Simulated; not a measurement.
Rh: biaxial strain +0.50 %, plane normal [001], relaxed out of plane

The reference is Rh in the fcc (Cu type) structure (space group Fm-3m, No. 225; a = 3.832 Å; relaxed with 0.1 eV smearing). Axes: x, y, z lie along the cube axes.

One thing is altered: biaxial strain +0.50 %, plane normal [001], relaxed out of plane (Cartesian); in-plane vectors clamped, the third vector and the atoms free.

All numbers come from PBE, spin-orbit coupling left out. Γ-centred 29×29×29 mesh, Fermi–Dirac width 0.1 eV.

```json
[
 {"quantity": "space group", "base": "Fm-3m (No. 225)", "changed": "I4/mmm (No. 139)", "shift": "–"},
 {"quantity": "shortest interatomic distance", "base": "2.710 Å", "changed": "2.710 Å", "shift": "+0.0008 Å"},
 {"quantity": "energy relative to the base (free energy F)", "base": "0 meV/atom", "changed": "+0.9 meV/atom", "shift": "+0.9 meV/atom"},
 {"quantity": "pressure (mean of the normal stresses, compression positive)", "base": "0.0 GPa", "changed": "-1.4 GPa", "shift": "-1.4 GPa"},
 {"quantity": "band gap", "base": "zero", "changed": "zero", "shift": "–"},
 {"quantity": "out-of-plane strain", "base": "–", "changed": "-0.44 %", "shift": "–"}
]
```

Final structure (turned so that z lies along the plane normal):

```yaml
crystal:
  lattice:
    - [2.72318, 0.00000, 0.00000]
    - [0.00000, 2.72318, 0.00000]
    - [1.36159, -1.36159, 1.90757]
  atoms:
    - { symbol: Rh, position: [0.00000, 0.00000, 0.00000] }
```

No phonon test of stability was made. The final runs are not spin-polarised.
